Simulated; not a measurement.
Structures of equal composition on the (100) surface of rock-salt TiN: Sc on all Ti sites of the second plane; Sc on all Ti sites of the top plane. The slabs share one bottom face, and each structure is named by its start. These are constructed structures in small cells; real faces may alloy, dewet or reconstruct in larger ones, and not all known structures of the face are among them. Slabs of about 13 Å with all that they carry, Fermi-Dirac smearing of 0.1 eV. Bottom of the slabs: a bare face, its two planes held. Relaxed from the named starts with such symmetry as they have, on meshes of like density; energies extrapolated to zero smearing; no spin-orbit coupling, no U. Spin-polarised runs, if any, are marked in brackets, and their order is one that fits the cell; the others ran without spin.

Host crystal: rock-salt TiN, a metal or without a clear band gap (PBE).

Calculation: PBE (plane waves to 420 eV, PAW).

### Question
Put the candidates in order of energy per 1x1 cell, lowest first, for PBE.

### Answer
Sc on all Ti sites of the top plane (0.000 eV), Sc on all Ti sites of the second plane (0.266 eV)
